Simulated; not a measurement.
# Worked sum: formation energy of LaAl8N9 (Cm) from the elements

Consider the formation energy of LaAl8N9 (Cm) from the elements. Reaction: La (P6₃/mmc) + 8 Al (fcc) + 9/2 N2 (gas) → LaAl8N9 (Cm). The sign is products less reactants. The value is per atom of the solid.

LaAl8N9 (Cm), 72 atoms in the primitive cell, which is half the conventional one; this is a structure built by hand that this text hasn't matched to a measured one. Conventional cell: a = 16.9107 Å, b = 9.6121 Å, c = 10.3159 Å, α = γ = 90.00°, β = 91.05°.

Method: PAW, neutral cells at 0 K with nuclei at rest, on structures from PBE. The program runs with its default PAW set. Larger cells are relaxed from a start prepared with the learned potential CHGNet, on a coarser mesh till forces fall under 0.03 eV/Å, which some starts already meet. A dispersion term (D3(BJ), or D4 for r2SCAN) was computed beside these levels and is taken off wherever the name lacks it. Space groups of crystals are read within 0.01 Å. The runs are scalar-relativistic, without spin-orbit coupling.

Total energies of the cells in eV, at zero smearing width. They compare only within one column; the weights balance every element.

| cell | atoms | weight | PBE |
|---|---|---|---|
| LaAl8N9 (Cm) | 72 | +1 | -56112.45618 |
| La (P6₃/mmc) | 4 | −1 | -25000.38286 |
| Al (fcc) | 1 | −32 | -537.50370 |
| N2 (gas) | 2 | −18 | -768.02626 |

PBE: (-56112.45618) − (-25000.38286) − 32 × (-537.50370) − 18 × (-768.02626) = -87.482 eV; dividing by 72 atoms gives -1.22 eV/atom.

What follows from the PBE value: A formula unit of LaAl8N9 has 18 atoms, so it forms with -1.2150 × 18 = -21.870 eV, or -2110.1 kJ/mol at 96.485 kJ/mol per eV.
